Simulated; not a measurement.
```yaml
crystal:
  lattice:
    - [2.72195, 0.00000, 0.00000]
    - [-1.36097, 2.35728, 0.00000]
    - [0.00000, 0.00000, 23.74075]
  atoms:
    - { symbol: Ru, position: [0.00000, 0.00000, 0.00188] }
    - { symbol: Ru, position: [0.33333, 0.66667, 0.09309] }
    - { symbol: Ru, position: [0.00000, 0.00000, 0.18274] }
    - { symbol: Ru, position: [0.33333, 0.66667, 0.27342] }
    - { symbol: Ru, position: [0.00000, 0.00000, 0.36395] }
    - { symbol: Ru, position: [0.33333, 0.66667, 0.45424] }
    - { symbol: Ru, position: [0.00000, 0.00000, 0.54477] }
    - { symbol: Ru, position: [0.33333, 0.66667, 0.63544] }
    - { symbol: Ru, position: [0.00000, 0.00000, 0.72510] }
    - { symbol: Ru, position: [0.33333, 0.66667, 0.81630] }
    - { symbol: Ru, position: [0.66667, 0.33333, 0.90909] }
```

These are PBE (plane waves to 420 eV, PAW) values and carry that method's errors. Scalar-relativistic, without spin–orbit coupling; the runs are not spin-polarised. Its k-point mesh 27×27×4, Fermi–Dirac width 0.1 eV.

### Question
This stack holds a planar fault. Which, and at what energy?

### Answer
1 × E fault in 2H of Ru, layers chhhhhhhhcc; about 940 mJ/m² each.
